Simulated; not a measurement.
# Si (Cmcm, No. 63, 12 atoms in the cell; start mp-1095269; another form than the element's usual one)

Calculation: PBEsol (PAW).

Numerical settings: plane-wave cutoff 520 eV, 10×10×4 k mesh (along the axes of the cell as run), Fermi–Dirac smearing 0.01 eV, scalar-relativistic PAW data made under PBE.

Cell (relaxed with PBEsol):

```xyz
12
Lattice="1.9114 -5.3486 0.0000 1.9114 5.3486 0.0000 0.0000 0.0000 12.6537" Properties=species:S:1:pos:R:3 pbc="T T T"
Si     1.9114    -2.7496     5.6320
Si     1.9114     2.7496     7.0217
Si     1.9114     2.7496    11.9589
Si     1.9114    -2.7496     0.6948
Si     1.9114     0.7628     8.3163
Si     1.9114    -0.7628     4.3375
Si     1.9114    -0.7628     1.9894
Si     1.9114     0.7628    10.6643
Si     1.9114    -5.0404     5.1801
Si     1.9114     5.0404     7.4736
Si     1.9114     5.0404    11.5070
Si     1.9114    -5.0404     1.1468
```

```
Property                                                 Result
-------------------------------------------  ------------------
band gap                                     0.40 eV (indirect)
smallest direct gap on the k points sampled             0.49 eV
direct gap at Γ                                         1.05 eV
```

The computed numbers hold no vibrational or temperature effects.

A start named mp-… is a Materials Project structure, which need not be a measured phase.

The program is a first-principles code.
